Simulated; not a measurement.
Consider a (0001) superlattice of 6 layers of AlN and 6 of Al0.125Ga0.875N (both in the wurtzite type), in-plane lattice that of AlN; the cell holds Al27N48Ga21 (the alloy is one fixed pattern in a 16-atom cell, repeated, and so ordered). Offsets are the edge of Al0.125Ga0.875N less that of AlN. Slopes are taken along [0001], which points from metal to N on the bonds parallel to the axis.

Values marked by level come from PBE (plane waves to 420 eV, PAW); HSE06 (plane waves to 420 eV, PAW). Geometries and values that name no level are of the first. Scalar-relativistic, without spin–orbit coupling; PBE gaps are too small against experiment. Its k-point mesh 5×5×1, Fermi–Dirac width 0.01 eV. HSE06 ran on meshes of its own (9×9×4, 3×3×3); its edges and gaps are taken over the mesh and over extra points off it, mostly where PBE has its edges.

### Question
Predict its period, gap and band alignment.

### Answer
- period = 30.91 Å
- in-plane lattice vector (2×2 cell, twice that of AlN) = 6.260 Å
- PBE gap of the superlattice over the mesh and listed points off it = 2.27 eV
- slope of the mean potential energy in AlN = +4.6 MV/cm × e
- slope of the mean potential energy in Al0.125Ga0.875N = -4.0 MV/cm × e
- valence offset, Al0.125Ga0.875N less AlN (PBE) = +0.54 eV
- conduction offset, Al0.125Ga0.875N less AlN (PBE) = -1.42 eV
- alignment (PBE) = type I (straddling)
- valence offset, Al0.125Ga0.875N less AlN (HSE06 edges on the PBE line-up) = +0.61 eV
- conduction offset, Al0.125Ga0.875N less AlN (HSE06 edges on the PBE line-up) = -1.42 eV
- alignment (HSE06 edges on the PBE line-up) = type I (straddling)
